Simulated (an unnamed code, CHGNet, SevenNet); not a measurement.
ZnGa2Se4 (I-4, No. 82; start mp-15776): properties by level of theory

| level (code) | lattice constant a (Å) | c axis length (Å) |
|---|---|---|
| CHGNet 0.3.0 (CHGNet) | 5.642 | ___ |
| CHGNet-r²SCAN (CHGNet) | 5.638 | 10.937 |
| SevenNet-0 (SevenNet) | 5.644 | 11.047 |
| PBEsol (unnamed code) | ___ | 10.857 |

Q: Complete the blanks.

A: 
- CHGNet 0.3.0 (CHGNet), c axis length (Å): 11.155
- PBEsol (unnamed code), lattice constant a (Å): 5.507

Caveats: the relaxation could not lower the start's symmetry, so the cell can be a saddle point above a distorted one (CHGNet 0.3.0, CHGNet-r²SCAN, SevenNet-0, PBEsol). The unnamed code's density-functional and Hartree–Fock values are scalar-relativistic unless marked +SOC, with PAW data made under PBE.

Static lattice: no zero-point or thermal effects.

A start named mp-… is a Materials Project structure, which can be a computed phase never made.
